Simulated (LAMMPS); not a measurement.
An MD run on SiO2 (quartz), 432 atoms, at 1800 K and 0 GPa, heated as the crystal.

Computed with classical MD, Buckingham potential of van Beest, Kramer and van Santen, Phys. Rev. Lett. 64, 1955 (1990), used with rigid ions (no shells), PPPM sums, short-range terms cut at 10 Å, modified for these runs by an r^-4 repulsive force inside the short-range force's maximum; code LAMMPS.

```
Item                                                                                                      Value
---------------------------------------  ----------------------------------------------------------------------
state found                              solid that has left the starting structure; no diffusion seen in 21 ps
density                                                                                   2.4867 ± 0.0008 g/cm³
volume per atom                                                                               13.374 ± 0.004 Å³
enthalpy per atom                                                                            -18.947 ± 0.001 eV
first peak of g(r), O-Si                                                                    1.61 Å, height 13.6
coordination number of O by Si                                                         2.00 (counted to 2.42 Å)
coordination number of Si by O                                                         4.00 (counted to 2.42 Å)
most common O-Si-O angle                                     in the 3° bin centred on 106.5° (mean of all 109°)
most common Si-O-Si angle                                    in the 3° bin centred on 151.5° (mean of all 153°)
mean frequency of the velocity spectrum                                                                18.1 THz
cost                                                                                     roughly 8 core-minutes
```

Potential: van Beest, Kramer and van Santen, Phys. Rev. Lett. 64, 1955 (1990); partial charges.

Caution: in nature this polymorph isn't the stable one over the whole range of temperature at this pressure, and short runs seldom show changes to another polymorph that need Si-O bonds to break. Quartz can leave its starting structure by small shifts of its atoms, with all bonds kept.

States go by the mean squared displacement: a species diffuses where it passes 1.5 Å², still rises and gives D over 1e-6 cm²/s; a crystal has left its structure where atoms lie 0.35 Å off their sites on average or a cubic box changes its shape by 3 %.

Errors shown are sampling errors alone.

| t (ps) | MSD (Å²), O | MSD (Å²), Si |
|---|---|---|
| 0.1000 | 0.340 | 0.172 |
| 0.2000 | 0.460 | 0.257 |
| 0.3000 | 0.473 | 0.264 |
| 0.4000 | 0.390 | 0.216 |
| 0.5000 | 0.369 | 0.202 |
| 0.6000 | 0.379 | 0.209 |
| 0.7000 | 0.363 | 0.199 |
| 0.8000 | 0.363 | 0.191 |
| 0.9000 | 0.366 | 0.195 |
| 1.000 | 0.378 | 0.207 |
| 1.100 | 0.372 | 0.205 |
| 1.300 | 0.392 | 0.216 |
| 1.500 | 0.382 | 0.207 |
| 1.700 | 0.372 | 0.200 |
| 1.900 | 0.381 | 0.209 |
| 2.200 | 0.378 | 0.207 |
| 2.500 | 0.382 | 0.209 |
| 2.800 | 0.376 | 0.203 |
| 3.200 | 0.380 | 0.208 |
| 3.600 | 0.373 | 0.203 |
| 4.100 | 0.385 | 0.211 |
| 4.600 | 0.375 | 0.203 |
| 5.200 | 0.375 | 0.202 |
| 5.900 | 0.378 | 0.208 |
| 6.700 | 0.386 | 0.214 |
| 7.600 | 0.390 | 0.213 |
| 8.600 | 0.373 | 0.201 |
| 9.800 | 0.372 | 0.203 |
| 11.10 | 0.382 | 0.208 |
| 12.60 | 0.381 | 0.210 |

The structure factor comes from g(r) over the short distances that fit in the box. This smears the crystal's sharp Bragg peaks into broad ones, which are no sign of a glass or melt.

| q (1/Å) | number structure factor |
|---|---|
| 0.8100 | 0.049 |
| 1.010 | 0.062 |
| 1.210 | 0.319 |
| 1.410 | 0.895 |
| 1.610 | 1.48 |
| 1.810 | 1.63 |
| 2.010 | 1.25 |
| 2.210 | 0.682 |
| 2.410 | 0.343 |
| 2.610 | 0.342 |
| 2.810 | 0.541 |
| 3.010 | 0.781 |
| 3.210 | 0.953 |
| 3.410 | 0.986 |
| 3.610 | 0.891 |
| 3.810 | 0.796 |
| 4.010 | 0.818 |
| 4.210 | 0.932 |
| 4.410 | 1.04 |
| 4.610 | 1.13 |
| 4.810 | 1.26 |
| 5.010 | 1.42 |
| 5.210 | 1.50 |
| 5.410 | 1.40 |
| 5.610 | 1.19 |
| 5.810 | 0.990 |
| 6.010 | 0.864 |
| 6.210 | 0.796 |
| 6.410 | 0.759 |
| 6.610 | 0.745 |
| 6.810 | 0.747 |
| 7.010 | 0.762 |
| 7.210 | 0.809 |
| 7.410 | 0.901 |
| 7.610 | 1.02 |
| 7.810 | 1.11 |
| 8.010 | 1.15 |
| 8.210 | 1.14 |
| 8.410 | 1.13 |
| 8.610 | 1.11 |
| 8.810 | 1.09 |
| 9.010 | 1.07 |
| 9.210 | 1.05 |
| 9.410 | 1.02 |
| 9.610 | 1.01 |
| 9.810 | 0.996 |
| 10.01 | 0.990 |
| 10.21 | 0.979 |
| 10.41 | 0.958 |
| 10.61 | 0.929 |
| 10.81 | 0.904 |
| 11.01 | 0.891 |
| 11.21 | 0.893 |
| 11.41 | 0.912 |
| 11.61 | 0.948 |
| 11.81 | 0.994 |
